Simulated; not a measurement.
Structure of liquid or glassy (it is in mid-quench) silicon oxide (Si$_{24}$O$_{47}$) (periodic cell): The frame is taken from the quench, at a set temperature of 2537 K (mean kinetic temperature of the ramp that ends there 2836 K), run with the CHGNet potential and a short-range wall. O atoms were pushed apart under 1.9 Å during the dynamics, to hinder bonds among them. The volume is set by the preparation, not predicted. It is a model cell: composition and starting density were chosen by hand, and all elements were melted together. Formal charges leave 2 electrons over. The stretch lasted under a few ps.

```
O47Si24
1.0
   10.24510     0.00000     0.00000
    0.00000    10.24510     0.00000
    0.00000     0.00000    10.24510
Si O
24 47
Direct
  0.14366   0.39844   0.66412
  0.98012   0.31884   0.30980
  0.65475   0.64388   0.64482
  0.10931   0.54021   0.89221
  0.42222   0.99868   0.97801
  0.93837   0.62721   0.67767
  0.18151   0.72169   0.10891
  0.77928   0.52181   0.40467
  0.93201   0.05159   0.93230
  0.07497   0.88569   0.59040
  0.29043   0.14895   0.13969
  0.71143   0.65425   0.14973
  0.67516   0.27384   0.32621
  0.64092   0.14061   0.58821
  0.52062   0.92535   0.72205
  0.35041   0.87928   0.22144
  0.54654   0.37139   0.78288
  0.31978   0.00351   0.49199
  0.18791   0.89337   0.88368
  0.52029   0.42261   0.08954
  0.92396   0.16997   0.65634
  0.88640   0.81233   0.05654
  0.04163   0.29871   0.02402
  0.23240   0.28344   0.39969
  0.95711   0.77571   0.60484
  0.04591   0.40523   0.19034
  0.28202   0.00391   0.88126
  0.31940   0.14771   0.44666
  0.26143   0.27329   0.24937
  0.06413   0.97666   0.92286
  0.82189   0.94838   0.98212
  0.60775   0.39144   0.93584
  0.06730   0.26123   0.68447
  0.02034   0.50201   0.61011
  0.52475   0.98397   0.86007
  0.28363   0.71680   0.23351
  0.24454   0.77019   0.96184
  0.22862   0.48460   0.78799
  0.75829   0.82075   0.18422
  0.16138   0.92460   0.46536
  0.57949   0.77986   0.68356
  0.79306   0.15662   0.57152
  0.43491   0.13874   0.07240
  0.53628   0.59295   0.08610
  0.79004   0.66429   0.00345
  0.44851   0.88324   0.09601
  0.71145   0.62706   0.50764
  0.99845   0.02524   0.60045
  0.96121   0.16409   0.04465
  0.18484   0.22919   0.03573
  0.23612   0.37268   0.54120
  0.40196   0.92363   0.37070
  0.64790   0.98429   0.63272
  0.24112   0.99028   0.18494
  0.60743   0.23679   0.70364
  0.90922   0.42578   0.42846
  0.08002   0.24475   0.40770
  0.81149   0.27010   0.25714
  0.02023   0.62392   0.80672
  0.70297   0.57447   0.27837
  0.01316   0.41089   0.92017
  0.77779   0.63584   0.73710
  0.68689   0.38820   0.41761
  0.56972   0.28173   0.19016
  0.16627   0.57385   0.04541
  0.03353   0.80669   0.08691
  0.14818   0.83115   0.71633
  0.38150   0.93305   0.63776
  0.62633   0.14336   0.42007
  0.55129   0.52108   0.68905
  0.87643   0.13992   0.81116
```

Method: PBE, scalar-relativistic without spin-orbit coupling (plane waves to 420 eV, PAW). Sampling: the zone centre alone; Fermi-Dirac width 0.1 eV; no spin polarisation.

### Question
What static pressure (without the ions' kinetic part) does the frame have on this sampling and cutoff?

### Answer
-18.2 kbar

### Question
Give the DFT forces beside those of the CHGNet potential, and the mean absolute difference of the components.

### Answer

```json
[
 {"atom": "Si1", "Fx": "-1.73", "Fy": "2.70", "Fz": "0.10", "Fx CHGNet": "-1.67", "Fy CHGNet": "2.52", "Fz CHGNet": "0.15"},
 {"atom": "Si2", "Fx": "-5.30", "Fy": "2.81", "Fz": "0.01", "Fx CHGNet": "-4.82", "Fy CHGNet": "2.78", "Fz CHGNet": "0.23"},
 {"atom": "Si3", "Fx": "-4.08", "Fy": "0.22", "Fz": "4.64", "Fx CHGNet": "-3.82", "Fy CHGNet": "0.68", "Fz CHGNet": "4.34"},
 {"atom": "Si4", "Fx": "3.04", "Fy": "-2.58", "Fz": "2.14", "Fx CHGNet": "2.97", "Fy CHGNet": "-2.41", "Fz CHGNet": "2.12"},
 {"atom": "Si5", "Fx": "-0.17", "Fy": "0.29", "Fz": "0.85", "Fx CHGNet": "-0.60", "Fy CHGNet": "0.40", "Fz CHGNet": "0.76"},
 {"atom": "Si6", "Fx": "-1.24", "Fy": "1.88", "Fz": "-1.31", "Fx CHGNet": "-1.39", "Fy CHGNet": "1.99", "Fz CHGNet": "-1.33"},
 {"atom": "Si7", "Fx": "-0.76", "Fy": "-1.90", "Fz": "-3.26", "Fx CHGNet": "-0.94", "Fy CHGNet": "-1.56", "Fz CHGNet": "-2.88"},
 {"atom": "Si8", "Fx": "-1.70", "Fy": "-3.31", "Fz": "2.00", "Fx CHGNet": "-1.27", "Fy CHGNet": "-3.34", "Fz CHGNet": "2.07"},
 {"atom": "Si9", "Fx": "-2.19", "Fy": "2.50", "Fz": "-0.15", "Fx CHGNet": "-1.99", "Fy CHGNet": "2.16", "Fz CHGNet": "0.17"},
 {"atom": "Si10", "Fx": "-2.47", "Fy": "1.21", "Fz": "1.32", "Fx CHGNet": "-2.43", "Fy CHGNet": "1.29", "Fz CHGNet": "1.25"},
 {"atom": "Si11", "Fx": "-3.15", "Fy": "2.68", "Fz": "-0.11", "Fx CHGNet": "-3.50", "Fy CHGNet": "2.30", "Fz CHGNet": "-0.06"},
 {"atom": "Si12", "Fx": "-2.16", "Fy": "4.31", "Fz": "-4.47", "Fx CHGNet": "-1.81", "Fy CHGNet": "3.73", "Fz CHGNet": "-3.29"},
 {"atom": "Si13", "Fx": "-3.36", "Fy": "-4.68", "Fz": "-2.33", "Fx CHGNet": "-3.03", "Fy CHGNet": "-4.00", "Fz CHGNet": "-1.85"},
 {"atom": "Si14", "Fx": "1.44", "Fy": "-2.71", "Fz": "-3.67", "Fx CHGNet": "1.70", "Fy CHGNet": "-2.92", "Fz CHGNet": "-3.49"},
 {"atom": "Si15", "Fx": "2.52", "Fy": "-2.99", "Fz": "-7.11", "Fx CHGNet": "2.36", "Fy CHGNet": "-3.00", "Fz CHGNet": "-7.37"},
 {"atom": "Si16", "Fx": "1.05", "Fy": "-0.67", "Fz": "3.52", "Fx CHGNet": "0.80", "Fy CHGNet": "-0.99", "Fz CHGNet": "3.55"},
 {"atom": "Si17", "Fx": "0.99", "Fy": "2.54", "Fz": "-0.15", "Fx CHGNet": "1.06", "Fy CHGNet": "1.96", "Fz CHGNet": "-0.42"},
 {"atom": "Si18", "Fx": "-0.79", "Fy": "-6.48", "Fz": "-0.09", "Fx CHGNet": "-0.58", "Fy CHGNet": "-6.00", "Fz CHGNet": "-0.11"},
 {"atom": "Si19", "Fx": "-4.57", "Fy": "-4.70", "Fz": "-5.61", "Fx CHGNet": "-4.57", "Fy CHGNet": "-5.17", "Fz CHGNet": "-5.16"},
 {"atom": "Si20", "Fx": "1.49", "Fy": "-0.15", "Fz": "-1.25", "Fx CHGNet": "2.46", "Fy CHGNet": "0.05", "Fz CHGNet": "-0.88"},
 {"atom": "Si21", "Fx": "3.25", "Fy": "-4.42", "Fz": "1.21", "Fx CHGNet": "3.00", "Fy CHGNet": "-4.31", "Fz CHGNet": "0.91"},
 {"atom": "Si22", "Fx": "-9.22", "Fy": "-0.35", "Fz": "0.77", "Fx CHGNet": "-8.75", "Fy CHGNet": "0.15", "Fz CHGNet": "1.03"},
 {"atom": "Si23", "Fx": "1.35", "Fy": "-0.10", "Fz": "3.88", "Fx CHGNet": "1.31", "Fy CHGNet": "0.05", "Fz CHGNet": "4.02"},
 {"atom": "Si24", "Fx": "0.73", "Fy": "-2.27", "Fz": "4.64", "Fx CHGNet": "0.79", "Fy CHGNet": "-2.10", "Fz CHGNet": "4.62"},
 {"atom": "O25", "Fx": "-0.89", "Fy": "-2.56", "Fz": "-1.21", "Fx CHGNet": "-0.99", "Fy CHGNet": "-2.67", "Fz CHGNet": "-1.26"},
 {"atom": "O26", "Fx": "-1.54", "Fy": "-3.12", "Fz": "-1.16", "Fx CHGNet": "-1.63", "Fy CHGNet": "-3.07", "Fz CHGNet": "-1.38"},
 {"atom": "O27", "Fx": "7.27", "Fy": "4.45", "Fz": "1.93", "Fx CHGNet": "7.63", "Fy CHGNet": "4.57", "Fz CHGNet": "1.91"},
 {"atom": "O28", "Fx": "-0.41", "Fy": "2.75", "Fz": "0.61", "Fx CHGNet": "-0.62", "Fy CHGNet": "2.74", "Fz CHGNet": "0.65"},
 {"atom": "O29", "Fx": "2.36", "Fy": "-0.53", "Fz": "-1.57", "Fx CHGNet": "2.60", "Fy CHGNet": "-0.58", "Fz CHGNet": "-1.64"},
 {"atom": "O30", "Fx": "-0.30", "Fy": "-0.71", "Fz": "-0.47", "Fx CHGNet": "-0.29", "Fy CHGNet": "-0.87", "Fz CHGNet": "-0.50"},
 {"atom": "O31", "Fx": "1.70", "Fy": "-1.67", "Fz": "0.25", "Fx CHGNet": "1.68", "Fy CHGNet": "-1.41", "Fz CHGNet": "-0.11"},
 {"atom": "O32", "Fx": "-1.42", "Fy": "-0.62", "Fz": "-0.53", "Fx CHGNet": "-1.55", "Fy CHGNet": "-0.65", "Fz CHGNet": "-0.50"},
 {"atom": "O33", "Fx": "-2.07", "Fy": "-0.90", "Fz": "0.11", "Fx CHGNet": "-2.40", "Fy CHGNet": "-0.80", "Fz CHGNet": "0.21"},
 {"atom": "O34", "Fx": "0.35", "Fy": "0.43", "Fz": "1.10", "Fx CHGNet": "0.42", "Fy CHGNet": "0.39", "Fz CHGNet": "1.19"},
 {"atom": "O35", "Fx": "0.46", "Fy": "0.82", "Fz": "3.27", "Fx CHGNet": "0.50", "Fy CHGNet": "0.93", "Fz CHGNet": "3.27"},
 {"atom": "O36", "Fx": "-0.81", "Fy": "3.30", "Fz": "-1.40", "Fx CHGNet": "-0.75", "Fy CHGNet": "3.30", "Fz CHGNet": "-1.45"},
 {"atom": "O37", "Fx": "-0.11", "Fy": "0.85", "Fz": "1.17", "Fx CHGNet": "0.02", "Fy CHGNet": "1.22", "Fz CHGNet": "0.90"},
 {"atom": "O38", "Fx": "-2.23", "Fy": "-1.54", "Fz": "-0.59", "Fx CHGNet": "-2.11", "Fy CHGNet": "-1.61", "Fz CHGNet": "-0.60"},
 {"atom": "O39", "Fx": "1.55", "Fy": "-3.11", "Fz": "-0.94", "Fx CHGNet": "1.37", "Fy CHGNet": "-3.10", "Fz CHGNet": "-1.00"},
 {"atom": "O40", "Fx": "3.65", "Fy": "0.46", "Fz": "-0.18", "Fx CHGNet": "3.70", "Fy CHGNet": "0.26", "Fz CHGNet": "-0.09"},
 {"atom": "O41", "Fx": "-1.05", "Fy": "-1.44", "Fz": "0.85", "Fx CHGNet": "-1.09", "Fy CHGNet": "-2.16", "Fz CHGNet": "0.85"},
 {"atom": "O42", "Fx": "4.73", "Fy": "2.77", "Fz": "0.23", "Fx CHGNet": "4.95", "Fy CHGNet": "3.18", "Fz CHGNet": "0.48"},
 {"atom": "O43", "Fx": "-1.51", "Fy": "-2.17", "Fz": "-1.72", "Fx CHGNet": "-1.46", "Fy CHGNet": "-2.29", "Fz CHGNet": "-1.76"},
 {"atom": "O44", "Fx": "2.71", "Fy": "-1.27", "Fz": "1.73", "Fx CHGNet": "2.09", "Fy CHGNet": "-1.51", "Fz CHGNet": "1.71"},
 {"atom": "O45", "Fx": "2.08", "Fy": "0.86", "Fz": "1.96", "Fx CHGNet": "1.95", "Fy CHGNet": "0.62", "Fz CHGNet": "1.97"},
 {"atom": "O46", "Fx": "-0.02", "Fy": "0.76", "Fz": "-1.20", "Fx CHGNet": "-0.04", "Fy CHGNet": "0.94", "Fz CHGNet": "-1.51"},
 {"atom": "O47", "Fx": "2.33", "Fy": "-0.81", "Fz": "-4.31", "Fx CHGNet": "2.04", "Fy CHGNet": "-0.88", "Fz CHGNet": "-4.14"},
 {"atom": "O48", "Fx": "-1.06", "Fy": "2.40", "Fz": "1.55", "Fx CHGNet": "-1.05", "Fy CHGNet": "2.41", "Fz CHGNet": "1.59"},
 {"atom": "O49", "Fx": "-1.41", "Fy": "0.73", "Fz": "-0.08", "Fx CHGNet": "-1.69", "Fy CHGNet": "0.63", "Fz CHGNet": "-0.10"},
 {"atom": "O50", "Fx": "2.03", "Fy": "-0.85", "Fz": "-0.07", "Fx CHGNet": "2.31", "Fy CHGNet": "-0.78", "Fz CHGNet": "-0.23"},
 {"atom": "O51", "Fx": "2.22", "Fy": "-0.07", "Fz": "-3.01", "Fx CHGNet": "2.31", "Fy CHGNet": "0.14", "Fz CHGNet": "-3.02"},
 {"atom": "O52", "Fx": "-0.34", "Fy": "-0.52", "Fz": "-1.04", "Fx CHGNet": "-0.38", "Fy CHGNet": "-0.60", "Fz CHGNet": "-0.96"},
 {"atom": "O53", "Fx": "-2.80", "Fy": "2.55", "Fz": "0.70", "Fx CHGNet": "-3.07", "Fy CHGNet": "2.82", "Fz CHGNet": "0.95"},
 {"atom": "O54", "Fx": "-0.34", "Fy": "2.73", "Fz": "-0.95", "Fx CHGNet": "-0.21", "Fy CHGNet": "2.87", "Fz CHGNet": "-0.91"},
 {"atom": "O55", "Fx": "-2.13", "Fy": "2.74", "Fz": "1.88", "Fx CHGNet": "-2.16", "Fy CHGNet": "2.66", "Fz CHGNet": "1.48"},
 {"atom": "O56", "Fx": "0.92", "Fy": "1.71", "Fz": "-2.68", "Fx CHGNet": "1.02", "Fy CHGNet": "1.74", "Fz CHGNet": "-3.02"},
 {"atom": "O57", "Fx": "-1.87", "Fy": "-0.68", "Fz": "-0.91", "Fx CHGNet": "-2.14", "Fy CHGNet": "-0.91", "Fz CHGNet": "-1.13"},
 {"atom": "O58", "Fx": "5.91", "Fy": "-0.98", "Fz": "-0.92", "Fx CHGNet": "6.17", "Fy CHGNet": "-1.22", "Fz CHGNet": "-1.11"},
 {"atom": "O59", "Fx": "-0.57", "Fy": "3.10", "Fz": "2.59", "Fx CHGNet": "-0.69", "Fy CHGNet": "2.94", "Fz CHGNet": "2.37"},
 {"atom": "O60", "Fx": "1.47", "Fy": "-0.43", "Fz": "-0.43", "Fx CHGNet": "1.51", "Fy CHGNet": "-0.38", "Fz CHGNet": "-1.02"},
 {"atom": "O61", "Fx": "0.15", "Fy": "-0.47", "Fz": "0.15", "Fx CHGNet": "0.06", "Fy CHGNet": "-0.45", "Fz CHGNet": "0.23"},
 {"atom": "O62", "Fx": "4.77", "Fy": "-1.00", "Fz": "0.06", "Fx CHGNet": "4.90", "Fy CHGNet": "-1.14", "Fz CHGNet": "0.08"},
 {"atom": "O63", "Fx": "-1.88", "Fy": "4.11", "Fz": "3.81", "Fx CHGNet": "-2.65", "Fy CHGNet": "3.98", "Fz CHGNet": "3.71"},
 {"atom": "O64", "Fx": "0.83", "Fy": "3.15", "Fz": "0.88", "Fx CHGNet": "0.40", "Fy CHGNet": "3.28", "Fz CHGNet": "0.91"},
 {"atom": "O65", "Fx": "-1.24", "Fy": "-0.16", "Fz": "-0.86", "Fx CHGNet": "-1.39", "Fy CHGNet": "-0.36", "Fz CHGNet": "-1.03"},
 {"atom": "O66", "Fx": "3.54", "Fy": "-1.86", "Fz": "2.27", "Fx CHGNet": "3.54", "Fy CHGNet": "-1.93", "Fz CHGNet": "1.90"},
 {"atom": "O67", "Fx": "2.80", "Fy": "1.46", "Fz": "4.78", "Fx CHGNet": "3.00", "Fy CHGNet": "1.47", "Fz CHGNet": "4.96"},
 {"atom": "O68", "Fx": "-0.41", "Fy": "2.45", "Fz": "-1.78", "Fx CHGNet": "-0.46", "Fy CHGNet": "2.42", "Fz CHGNet": "-1.71"},
 {"atom": "O69", "Fx": "-1.52", "Fy": "1.44", "Fz": "0.37", "Fx CHGNet": "-1.73", "Fy CHGNet": "1.76", "Fz CHGNet": "0.23"},
 {"atom": "O70", "Fx": "0.54", "Fy": "-2.26", "Fz": "0.90", "Fx CHGNet": "0.47", "Fy CHGNet": "-2.00", "Fz CHGNet": "0.83"},
 {"atom": "O71", "Fx": "0.60", "Fy": "-0.11", "Fz": "-0.71", "Fx CHGNet": "0.61", "Fy CHGNet": "-0.13", "Fz CHGNet": "-0.60"}
]
```
(forces in eV/Å)
Mean absolute difference 0.182 eV/Å against an r.m.s. DFT component of 2.40 eV/Å.
